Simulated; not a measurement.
Abridged output:

```
Pseudopotential: Be, paw, valence charge 2
Pseudopotential: S, paw, valence charge 6
Crystal: 8 atoms, lattice volume = 129.613 Å³
Basis set: ecut = 420 eV, 2515 PW (Γ), exchange–correlation on 48×48×180 points (8 copies of the dense FFT grid, shifted against one another)
Bands: 24, of which v1, the nominal top of the filled ones, is band 16 counted from 1 (15 counted from 0)
Symmetry: 24 space group operations
k-points: 32 of 363
Functional: x = pbe(κ = 0.804, μ = 0.2195149727645171), c = pbe(β = 0.06672455060314922)
SCF iter   1: F=—  HF=-3990.417010 eV  |F-HF|=—  |Δ(HF+E_count)|=         —  Δρ=4.10e-2  dr2=4.65e0  ethr=3.10e-3  ⟨swp⟩=10.7  Hψ=5826  notcnv=0  defer=2
SCF iter   2: F=—  HF=-3989.376434 eV  |F-HF|=—  |Δ(HF+E_count)|=    1.04e0  Δρ=2.08e-2  dr2=1.17e0  ethr=3.10e-3  ⟨swp⟩=4.9  Hψ=2303  notcnv=0  defer=77
SCF 1 converged in 9 iterations: F = -3989.099650 eV  dr2 = 2.49e-10
SCF converged after 9 iterations
Free energy (F): -3989.099650 eV
Internal energy: -3989.099650 eV  (E = F + TS)
E sigma→0 (E₀):  -3989.099650 eV
Fermi energy:    5.580439 eV
  E_disp       = -2.118490  (pairwise vdW)
--- Forces (eV/Å), atoms counted from 1 ---
  atom   1  Be    -0.00000000     0.00000000    -0.00041925
  atom   2  Be     0.00000000     0.00000000    -0.00041925
  atom   3  Be     0.00000000     0.00000000     0.00041925
  atom   4  Be    -0.00000000     0.00000000     0.00041925
  atom   5  S      0.00000000    -0.00000000    -0.00010049
  atom   6  S      0.00000000     0.00000000    -0.00010049
  atom   7  S     -0.00000000     0.00000000     0.00010049
  atom   8  S     -0.00000000    -0.00000000     0.00010049
--- Stress (GPa, compression-positive) ---
        0.006302       0.000000       0.000000
        0.000000       0.006302       0.000000
        0.000000       0.000000       0.002415
  P = ⅓ Tr σ = 0.0050 GPa (0.050 kbar)
```

**Question.** What was computed, and what are the main results?

**Answer.** BeS, 8 atoms in the cell, with PBE-D3(BJ) (plane waves to 420 eV, PAW, without spin-orbit coupling), earlier PAW set. The last SCF converged to F = -3989.099650 eV, or -498.6375 eV per atom, at a pressure of 0.01 GPa. The total energy compares only with runs of the same code, potentials and settings.

No phonon test of stability was made. The cell was made from GaS by this change: Ga → Be; the result is a hypothetical phase, not in the database extracts checked.
